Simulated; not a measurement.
# Short convergence ladders for the (111) slab of ZrO2 (cut from a parent of space group no. 225; 9 atoms in the cell)

```yaml
crystal:
  lattice:
    - [3.61717, 0.00000, 0.00000]
    - [1.80859, 3.13256, 0.00000]
    - [0.00000, 0.00000, 21.38348]
  atoms:
    - { symbol: O, position: [0.33333, 0.33333, 0.32736] }
    - { symbol: O, position: [0.00000, 0.00000, 0.39641] }
    - { symbol: O, position: [0.66667, 0.66667, 0.46547] }
    - { symbol: O, position: [0.33333, 0.33333, 0.53453] }
    - { symbol: O, position: [0.00000, 0.00000, 0.60359] }
    - { symbol: O, position: [0.66667, 0.66667, 0.67264] }
    - { symbol: Zr, position: [0.66667, 0.66667, 0.36188] }
    - { symbol: Zr, position: [0.00000, 0.00000, 0.50000] }
    - { symbol: Zr, position: [0.33333, 0.33333, 0.63811] }
```

Base method: PBE, PAW files (plane waves).

Base settings: basis.ecutwfc = 30.9 Ry; kpoints.mp_grid.grid = 7 7 1; hamiltonian.xc = pbe; hamiltonian.pseudopotentials = {kind: paw} (the program's default PAW files); scf.occupations.method = fermi_dirac; scf.occupations.width = 0.0007 Ry.

The count of work is k-points × plane waves × bands × iterations; it is no time. 

**The k-point mesh**

Only quantities that move along the ladder and can be compared are tabulated.

| kpoints.mp_grid.grid | free energy less the last step's (meV/atom) | largest difference of a force vector from the last step's (eV/Å) | gap on the mesh (eV) | count of work / last |
|---|---|---|---|---|
| 2 2 1 | 86.93 | 0.418 | 3.464 | 0.042 |
| 3 3 1 | 0.82 | 0.050 | 3.764 | 0.068 |
| 4 4 1 | 0.12 | 0.002 | 3.588 | 0.091 |
| 5 5 1 | -0.01 | 0.001 | 3.651 | 0.10 |
| 6 6 1 | 0.01 | 0.000 | 3.588 | 0.16 |
| 7 7 1 | -0.01 | 0.000 | 3.621 | 0.18 |
| 8 8 1 | 0.02 | 0.000 | 3.588 | 0.23 |
| 9 9 1 | 0.01 | 0.000 | 3.609 | 0.27 |
| 10 10 1 | 0.00 | 0.000 | 3.588 | 0.32 |
| 12 12 1 | 0.00 | 0.000 | 3.588 | 0.43 |
| 14 14 1 | 0.00 | 0.000 | 3.588 | 0.55 |
| 17 17 1 | 0.00 | 0.000 | 3.594 | 0.75 |
| 20 20 1 | 0.00 | 0.000 | 3.588 | 1.0 |

Coarsest kpoints.mp_grid.grid that holds the forces within 0.01 eV/Å of the last step, with all finer ones: 4 4 1, at 0.091 of the last step's count of work; the step before is off by 0.050 eV/Å.

Coarsest kpoints.mp_grid.grid that holds the free energy within 5 meV/atom of the last step, with all finer ones: 3 3 1, at 0.068 of the last step's count of work; the step before is off by 87 meV/atom.

The gap on the mesh jumps up and down from mesh to mesh; it is no smooth measure of convergence.

**The depth of the slab**

On a (111) slab of ZrO2 (cut from a parent of space group no. 225; 3 atoms in the cell), and deeper slabs.

Surface energy = (E_slab − N e_bulk)/2A, with e_bulk from the bulk crystal on its finest mesh (328 k-points); errors per atom of slab and bulk, whose meshes differ, grow with N.

The mesh stays at the base's, so the ladder's end is converged at best in this setting alone.

Only quantities that move along the ladder and can be compared are tabulated.

| atoms | unrelaxed surface energy (J/m²) | gap on the mesh (eV) | count of work / last |
|---|---|---|---|
| 3 | 1.065 | 3.184 | 0.030 |
| 6 | 0.875 | 3.736 | 0.075 |
| 9 | 0.884 | 3.621 | 0.14 |
| 12 | 0.884 | 3.554 | 0.21 |
| 15 | 0.884 | 3.510 | 0.33 |
| 18 | 0.884 | 3.480 | 0.43 |
| 21 | 0.884 | 3.460 | 0.55 |
| 24 | 0.884 | 3.445 | 0.69 |
| 30 | 0.884 | 3.427 | 1.0 |

State of the gap on the mesh at the end of the ladder: still drifting one way, by 0.033 eV over the last two steps, so the last step is no safe reference.

Smallest size that holds the unrelaxed surface energy within 0.01 J/m² of the last step, with all finer ones: 6, at 0.075 of the last step's count of work; the step before is off by 0.18 J/m².

On the base run: the starting cell has typed, rounded lattice constants, without a prior relaxation at this level. The slab is cut from that crystal, and its faces are unrelaxed. Its lattice was rescaled by up to half a per cent. Spin polarisation is off, though cut faces can carry moments; a gap of a slab can lie between surface states.

Keys are those of the program.
